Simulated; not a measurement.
Start of a relaxation of (CsGeI3)4/(CsCaBr3)5 cubic perovskite (001) superlattice on CsCaBr3 (CsGeI3 and CsCaBr3 held in this type, which need not be the stable form; untilted, as the cell's symmetry holds it, where a distortion can lie lower):

```
CELL_PARAMETERS angstrom
      5.77000     0.00000     0.00000
      0.00000     5.77000     0.00000
      0.00000     0.00000    53.42600
ATOMIC_POSITIONS crystal
  Cs 0.00000 0.00000 0.00000
  I  0.50000 0.50000 0.00000
  Ge 0.50000 0.50000 0.05750
  I  0.50000 0.00000 0.05750
  I  0.00000 0.50000 0.05750
  Cs 0.00000 0.00000 0.11500
  I  0.50000 0.50000 0.11500
  Ge 0.50000 0.50000 0.17250
  I  0.50000 0.00000 0.17250
  I  0.00000 0.50000 0.17250
  Cs 0.00000 0.00000 0.23000
  I  0.50000 0.50000 0.23000
  Ge 0.50000 0.50000 0.28750
  I  0.50000 0.00000 0.28750
  I  0.00000 0.50000 0.28750
  Cs 0.00000 0.00000 0.34500
  I  0.50000 0.50000 0.34500
  Ge 0.50000 0.50000 0.40250
  I  0.50000 0.00000 0.40250
  I  0.00000 0.50000 0.40250
  Cs 0.00000 0.00000 0.45825
  Br 0.50000 0.50000 0.45825
  Ca 0.50000 0.50000 0.51225
  Br 0.50000 0.00000 0.51225
  Br 0.00000 0.50000 0.51225
  Cs 0.00000 0.00000 0.56625
  Br 0.50000 0.50000 0.56625
  Ca 0.50000 0.50000 0.62025
  Br 0.50000 0.00000 0.62025
  Br 0.00000 0.50000 0.62025
  Cs 0.00000 0.00000 0.67425
  Br 0.50000 0.50000 0.67425
  Ca 0.50000 0.50000 0.72825
  Br 0.50000 0.00000 0.72825
  Br 0.00000 0.50000 0.72825
  Cs 0.00000 0.00000 0.78225
  Br 0.50000 0.50000 0.78225
  Ca 0.50000 0.50000 0.83625
  Br 0.50000 0.00000 0.83625
  Br 0.00000 0.50000 0.83625
  Cs 0.00000 0.00000 0.89025
  Br 0.50000 0.50000 0.89025
  Ca 0.50000 0.50000 0.94425
  Br 0.50000 0.00000 0.94425
  Br 0.00000 0.50000 0.94425
```

Level of theory: PBE (plane waves to 420 eV, PAW). Scalar-relativistic, without spin–orbit coupling. Its k-point mesh 4×4×1, Fermi–Dirac width 0.01 eV.

Held fixed: cell quantities a, b, angles; free forces relaxed under 0.02 eV/Å.

Question: What does it relax into, and how much energy is released?

Answer: The energy falls by 0.141 eV, and the end has space group P4mm, which the start had and the run cannot lower.

```
CELL_PARAMETERS angstrom
      5.77000     0.00000     0.00000
      0.00000     5.77000     0.00000
      0.00000     0.00000    54.00585
ATOMIC_POSITIONS crystal
  Cs 0.00000 0.00000 0.99764
  I  0.50000 0.50000 0.99923
  Ge 0.50000 0.50000 0.06327
  I  0.50000 0.00000 0.05620
  I  0.00000 0.50000 0.05620
  Cs 0.00000 0.00000 0.11138
  I  0.50000 0.50000 0.11574
  Ge 0.50000 0.50000 0.17966
  I  0.50000 0.00000 0.17219
  I  0.00000 0.50000 0.17219
  Cs 0.00000 0.00000 0.22743
  I  0.50000 0.50000 0.23201
  Ge 0.50000 0.50000 0.29513
  I  0.50000 0.00000 0.28812
  I  0.00000 0.50000 0.28812
  Cs 0.00000 0.00000 0.34410
  I  0.50000 0.50000 0.34778
  Ge 0.50000 0.50000 0.40873
  I  0.50000 0.00000 0.40391
  I  0.00000 0.50000 0.40391
  Cs 0.00000 0.00000 0.46073
  Br 0.50000 0.50000 0.45847
  Ca 0.50000 0.50000 0.51357
  Br 0.50000 0.00000 0.51133
  Br 0.00000 0.50000 0.51133
  Cs 0.00000 0.00000 0.56922
  Br 0.50000 0.50000 0.56610
  Ca 0.50000 0.50000 0.62051
  Br 0.50000 0.00000 0.61869
  Br 0.00000 0.50000 0.61869
  Cs 0.00000 0.00000 0.67670
  Br 0.50000 0.50000 0.67324
  Ca 0.50000 0.50000 0.72762
  Br 0.50000 0.00000 0.72591
  Br 0.00000 0.50000 0.72591
  Cs 0.00000 0.00000 0.78392
  Br 0.50000 0.50000 0.78037
  Ca 0.50000 0.50000 0.83476
  Br 0.50000 0.00000 0.83303
  Br 0.00000 0.50000 0.83303
  Cs 0.00000 0.00000 0.89097
  Br 0.50000 0.50000 0.88748
  Ca 0.50000 0.50000 0.94184
  Br 0.50000 0.00000 0.93997
  Br 0.00000 0.50000 0.93997
```
